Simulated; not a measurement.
# Hypothetical P4_2/mnm AlN: response to strain

Base system: AlN (space group P4_2/mnm, No. 136; a hypothetical phase, not in the database extracts checked).

```yaml
crystal:
  lattice:
    - [5.32951, 0.00000, 0.00000]
    - [0.00000, 5.32951, 0.00000]
    - [0.00000, 0.00000, 3.12193]
  atoms:
    - { symbol: Al, position: [0.82303, 0.17697, 0.50000] }
    - { symbol: Al, position: [0.17697, 0.82303, 0.50000] }
    - { symbol: Al, position: [0.32303, 0.32303, 0.00000] }
    - { symbol: Al, position: [0.67697, 0.67697, 0.00000] }
    - { symbol: N, position: [0.81542, 0.81542, 0.50000] }
    - { symbol: N, position: [0.18458, 0.18458, 0.50000] }
    - { symbol: N, position: [0.68458, 0.31542, 0.00000] }
    - { symbol: N, position: [0.31542, 0.68458, 0.00000] }
```

Cartesian axes are those of the cell as printed.

Strains are applied to the cell and any free atomic positions relax.

Levels (PAW): PBE (420 eV, scalar-relativistic without spin-orbit coupling); PBEsol (420 eV, scalar-relativistic without spin-orbit coupling).

The base cell above is that of PBE; each level relaxes its own structures.

Notes on the quantities. energy relative to the base: free energy F.

```csv
case,"energy relative to the base, PBE","energy relative to the base, PBEsol"
isotropic strain −0.93 %,+5.1 meV/atom,+5.2 meV/atom
isotropic strain +2.23 %,+27 meV/atom,+27 meV/atom
uniaxial strain ε_yy = −4.86 %,+21 meV/atom,[?]
"strain tensor (xx, yy, zz, yz, xz, xy) = (−0.19, +0.30, −0.30, −0.03, −0.01, −0.91) %",+1.6 meV/atom,[?]
```

Task: Some entries are withheld; estimate them.

Result: 
- uniaxial strain ε_yy = −4.86 %, energy relative to the base, PBEsol: +20 meV/atom
- strain tensor (xx, yy, zz, yz, xz, xy) = (−0.19, +0.30, −0.30, −0.03, −0.01, −0.91) %, energy relative to the base, PBEsol: +1.6 meV/atom

The two levels differ by at most about 0.8 meV/atom. They put the cases in the same order.

Stability against distortions was not tested.
